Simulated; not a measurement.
Consider a periodic stack without vacuum, fcc Pt (1 1 1) on alpha quartz (1 0 0) (film strained to the substrate, faces as cut): substrate slab Si8O16, film Pt16, surface cells [[0, 1], [-1, 0]] and [[-2, 2], [-1, -1]], film strained by -1.9 and +3.3 %, faces O/O and Pt/Pt as cut (like faces can put a slab off its formula). Its start:

```
CELL_PARAMETERS angstrom
      5.50951     0.00000     0.07708
      0.00000     5.02113     0.03678
      3.05895     2.25163    21.20099
ATOMIC_POSITIONS crystal
  Si 0.23856 0.90838 0.19355
  Si 0.97083 0.65470 0.10266
  Si 0.63406 0.16503 0.08285
  O  0.22779 0.66756 0.05487
  O  0.81705 0.37053 0.10866
  O  0.37843 0.11674 0.13480
  O  0.04162 0.70943 0.17152
  O  0.76874 0.87646 0.08541
  O  0.43768 0.72513 0.22639
  Si 0.13667 0.30684 0.39804
  Si 0.84994 0.08689 0.30001
  Si 0.52428 0.59073 0.29142
  O  0.08939 0.08783 0.24499
  O  0.71800 0.79198 0.31338
  O  0.28632 0.53635 0.34680
  O  0.93590 0.15800 0.36514
  O  0.65671 0.30915 0.27777
  O  0.33274 0.08457 0.41962
  Si 0.73899 0.44990 0.50839
  Si 0.40278 0.96069 0.48852
  O  0.99621 0.45891 0.45674
  O  0.61038 0.16228 0.50462
  O  0.14507 0.93640 0.53592
  O  0.55224 0.67835 0.48361
  Pt 0.78240 0.44104 0.61540
  Pt 0.28569 0.41075 0.63861
  Pt 0.54301 0.91780 0.64205
  Pt 0.04978 0.91395 0.63386
  Pt 0.72332 0.06417 0.74148
  Pt 0.21683 0.04876 0.74467
  Pt 0.46831 0.53989 0.74226
  Pt 0.96155 0.55720 0.73699
  Pt 0.64149 0.66151 0.84949
  Pt 0.14805 0.67385 0.84694
  Pt 0.40236 0.16307 0.85622
  Pt 0.89474 0.18359 0.85005
  Pt 0.58473 0.27790 0.97675
  Pt 0.08048 0.30241 0.95386
  Pt 0.31867 0.79835 0.95895
  Pt 0.82535 0.79594 0.94907
```

The start was prepared with a machine-learned potential, and the result is one local minimum, with the in-plane cell held and forces under 0.04 eV/Å; the film can end far from its bulk form.

Level of theory: PBE (plane waves to 420 eV, PAW). No spin–orbit coupling; the runs are not spin-polarised; PBE gaps are too small against experiment. Its k-point mesh 5×5×1, Fermi–Dirac width 0.05 eV.

**Question.** Predict the relaxed interface.

**Answer.** 
- interface area = 27.7 Å²
- period = 20.79 Å
- gaps between the outermost planes at the two interfaces = 1.79 and 1.81 Å
- Pt–Si contacts across the interfaces within 1.22 times the sum of covalent radii = 2, mean 2.36 Å
- O–Pt contacts across the interfaces within 1.22 times the sum of covalent radii = 2, mean 1.99 Å
